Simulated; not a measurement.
cubic perovskite BaTiO3, (001) cell, strained to BaTiO3 -3.0% (BaTiO3 held in this type, which need not be the stable form; untilted and non-polar, as the cell's symmetry holds it, where a distortion can lie lower; held in plane at the lattice of BaTiO3 strained by -3 %): strain -3.00 and -3.00 % in plane, +2.41 % along the normal after relaxing.

```yaml
crystal:
  lattice:
    - [3.89871, 0.00000, 0.00000]
    - [0.00000, 3.89871, 0.00000]
    - [0.00000, 0.00000, 4.11628]
  atoms:
    - { symbol: Ba, position: [0.00000, 0.00000, 0.00000] }
    - { symbol: O, position: [0.50000, 0.50000, 0.00000] }
    - { symbol: Ti, position: [0.50000, 0.50000, 0.50000] }
    - { symbol: O, position: [0.50000, 0.00000, 0.50000] }
    - { symbol: O, position: [0.00000, 0.50000, 0.50000] }
```

Methods: PBE (plane waves to 420 eV, PAW); PBE with spin-orbit coupling (plane waves to 420 eV, PAW); HSE06 (plane waves to 420 eV, PAW); HSE06 with spin-orbit coupling (plane waves to 420 eV, PAW). Geometries and values that name no level are of the first. Values not marked SOC have no spin–orbit coupling; the runs are not spin-polarised; PBE gaps are too small against experiment. Its k-point mesh 8×8×8, Fermi–Dirac width 0.01 eV. HSE06 ran on meshes of its own (5×5×5, 4×4×4); its edges and gaps are taken over the mesh and over extra points off it, mostly where PBE has its edges.

All levels ran on one geometry.

```csv
level,mesh,gap (eV),valence edge over the mean potential (eV),conduction edge (eV)
PBE,8×8×8,1.74,4.98,6.72
HSE06,5×5×5,___,___,___
PBE+SOC,8×8×8,1.73,4.98,6.71
HSE06+SOC,4×4×4,___,___,___
```

Task: Some entries are withheld; supply them.

Result: 
- HSE06, gap (eV): 3.17
- HSE06, valence edge over the mean potential (eV): 3.93
- HSE06, conduction edge (eV): 7.10
- HSE06+SOC, gap (eV): 3.14
- HSE06+SOC, valence edge over the mean potential (eV): 3.94
- HSE06+SOC, conduction edge (eV): 7.08
